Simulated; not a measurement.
## By hand: energy of one form of K over another

We look at the energy of one form of K over another. The value is E(A) − E(B), in meV per atom.

A: K (diamond, Fd-3m), 2 atoms in the cell; this is a structure built by hand that this text hasn't matched to a measured one.
```
K
1.0
    0.00000     4.84219     4.84219
    4.84219     0.00000     4.84219
    4.84219     4.84219     0.00000
K
2
Cartesian
  0.00000   0.00000   0.00000
  2.42110   2.42110   2.42110
```

B: K (bcc, Im-3m), 1 atom in the cell. Conventional cell: a = b = c = 5.2859 Å, α = β = γ = 90.00°.

Method: PAW, neutral cells at 0 K with nuclei at rest, on structures from PBE. The program runs with its default PAW set. Other levels take these structures, unless marked own geometry. A dispersion term (D3(BJ), or D4 for r2SCAN) was computed beside these levels and is taken off wherever the name lacks it. No phonons were computed, so the higher form may be unstable once its symmetry is let go.

Total energies of the cells in eV, at zero smearing width. They compare only within one column; the weights balance every element.

| cell | atoms | weight | PBE | r2SCAN (own geometry) |
|---|---|---|---|---|
| A: K (diamond) | 2 | +1 | -3074.97272 | -3084.27187 |
| B: K (bcc) | 1 | −2 | -1537.78405 | -1542.47893 |

PBE: (-3074.97272) − 2 × (-1537.78405) = 0.595 eV; dividing by 2 atoms gives 298 meV/atom.

r2SCAN (own geometry): (-3084.27187) − 2 × (-1542.47893) = 0.686 eV; dividing by 2 atoms gives 343 meV/atom.

What follows from the PBE value: Against the thermal energy at 300 K, k_BT = 25.9 meV, the difference of 297.7 meV per atom is 11 k_BT. To turn the order at 1000 K, where k_BT = 86.2 meV, the higher one would need 3.5 k_B per atom more entropy.
